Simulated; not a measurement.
## (SrVO3)4/(KTaO3)4 cubic perovskite (001) superlattice on KTaO3 (untilted, as the cell's symmetry holds it, where a distortion can lie lower; ending in P4mm with a mean c/a of 0.97, so no longer cubic)

A (001) superlattice of 4 unit cells of SrVO3 and 4 of KTaO3 (both in the cubic perovskite type), in-plane lattice that of KTaO3; the cell holds Sr4O24V4K4Ta4 (untilted, as the cell's symmetry holds it, where a distortion can lie lower; ending in P4mm with a mean c/a of 0.97, so no longer cubic).

Computed with PBE (plane waves to 420 eV, PAW). No spin–orbit coupling; the runs are not spin-polarised. Its k-point mesh 9×9×2, Fermi–Dirac width 0.05 eV.

| Property | Result |
|---|---|
| period | 31.32 Å |
| in-plane lattice vector | 4.025 Å |
| strain of bulk SrVO3 held on this lattice, in plane and along the normal | +4.31 %, then -2.77 % |
| slope of the mean potential energy in SrVO3 | +4.2 MV/cm × e |
| slope of the mean potential energy in KTaO3 | -2.5 MV/cm × e |

The superlattice is metallic in this run, and its two interfaces differ (VO2 against KO, TaO2 against SrO), with a polar step between the neutral layers of SrVO3 and the charged ones of KTaO3. The slopes belong to these thin, polar-distorted layers. The one in SrVO3 is no field that the bulk metal would sustain.

```
CELL_PARAMETERS angstrom
      4.02460     0.00000     0.00000
      0.00000     4.02460     0.00000
      0.00000     0.00000    31.31585
ATOMIC_POSITIONS crystal
  Sr 0.00000 0.00000 0.00445
  O  0.50000 0.50000 0.00052
  V  0.50000 0.50000 0.06278
  O  0.50000 0.00000 0.06170
  O  0.00000 0.50000 0.06170
  Sr 0.00000 0.00000 0.12323
  O  0.50000 0.50000 0.12176
  V  0.50000 0.50000 0.18223
  O  0.50000 0.00000 0.18173
  O  0.00000 0.50000 0.18173
  Sr 0.00000 0.00000 0.24312
  O  0.50000 0.50000 0.24184
  V  0.50000 0.50000 0.30249
  O  0.50000 0.00000 0.30172
  O  0.00000 0.50000 0.30172
  Sr 0.00000 0.00000 0.36420
  O  0.50000 0.50000 0.36137
  V  0.50000 0.50000 0.42132
  O  0.50000 0.00000 0.41978
  O  0.00000 0.50000 0.41978
  K  0.00000 0.00000 0.48163
  O  0.50000 0.50000 0.48434
  Ta 0.50000 0.50000 0.54529
  O  0.50000 0.00000 0.54877
  O  0.00000 0.50000 0.54877
  K  0.00000 0.00000 0.61132
  O  0.50000 0.50000 0.61429
  Ta 0.50000 0.50000 0.67505
  O  0.50000 0.00000 0.67881
  O  0.00000 0.50000 0.67881
  K  0.00000 0.00000 0.74123
  O  0.50000 0.50000 0.74426
  Ta 0.50000 0.50000 0.80505
  O  0.50000 0.00000 0.80878
  O  0.00000 0.50000 0.80878
  K  0.00000 0.00000 0.87044
  O  0.50000 0.50000 0.87418
  Ta 0.50000 0.50000 0.93566
  O  0.50000 0.00000 0.93989
  O  0.00000 0.50000 0.93989
```
